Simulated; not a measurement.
The starting structures come from a database of crystals and need not be the phases stable at ambient conditions.

By PBEsol, the system below comes out a metal.

Here is the system:

```xyz
8
Lattice="5.5068 0.0000 0.0000 -2.7534 4.7690 0.0000 0.0000 0.0000 4.2727" Properties=species:S:1:pos:R:3 pbc="T T T"
Cu     0.0000     1.4857     3.2045
Cu     2.7534     3.2833     1.0682
Cu     4.2201     0.7429     1.0682
Cu    -1.4667     4.0261     3.2045
Cu     1.4667     4.0261     3.2045
Cu     1.2867     0.7429     1.0682
Sn     0.0000     3.1793     1.0682
Sn     2.7534     1.5897     3.2045
```

Space group of this cell: P6_3/mmc. The cell is taken as given; by PBEsol its mean pressure is -1.8 GPa.

The current runs along the normal of the first two printed vectors, the (001) plane. All runs by the program, plane waves and PAW, without spin-orbit coupling; the base is PBEsol.

```csv
run,mean pressure (GPa),"G/A, both spins (10¹⁵ S/m²)"
base,-1.8,0.73
all lengths scaled by 0.98,6.9,0.76
all lengths scaled by 1.02,-8.1,?
"lengths across the current scaled by 0.98, ions clamped",3.6,0.75
"lengths across the current scaled by 1.02, ions clamped",-6.1,?
"lengths along the current scaled by 0.97, ions clamped",2.6,0.73
"lengths along the current scaled by 1.03, ions clamped",-5.2,0.72
```

Fill in the missing entries.


- all lengths scaled by 1.02, G/A, both spins (10¹⁵ S/m²): 0.70
- lengths across the current scaled by 1.02, ions clamped, G/A, both spins (10¹⁵ S/m²): 0.70
